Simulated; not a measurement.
The reference is Mg2Ge in the anti-fluorite structure (space group Fm-3m, No. 225).

```
CELL_PARAMETERS angstrom
      0.00000     3.18355     3.18355
      3.18355     0.00000     3.18355
      3.18355     3.18355     0.00000
ATOMIC_POSITIONS crystal
  Ge 0.00000 0.00000 0.00000
  Mg 0.25000 0.25000 0.25000
  Mg 0.75000 0.75000 0.75000
```

Calculations: r2SCAN, no spin-orbit coupling.

One change was made to it. Results:

```csv
quantity,base,after
smallest direct gap,1.67 eV,1.97 eV
lattice parameter a,6.367 Å,6.264 Å
```

Task: Which change produced these results?
A) pressure 3 GPa
B) pressure −2 GPa
C) pressure 1.5 GPa
D) pressure 10 GPa

Result: A, pressure 3 GPa. For comparison, the smallest direct gap in the other runs: pressure 1.5 GPa gives 1.82 eV; pressure 10 GPa gives 2.53 eV; pressure −2 GPa gives 1.43 eV.

Load acts through the strain it causes; cell and atoms are relaxed under it. No phonon test of stability was made. No other phases were tried under pressure.
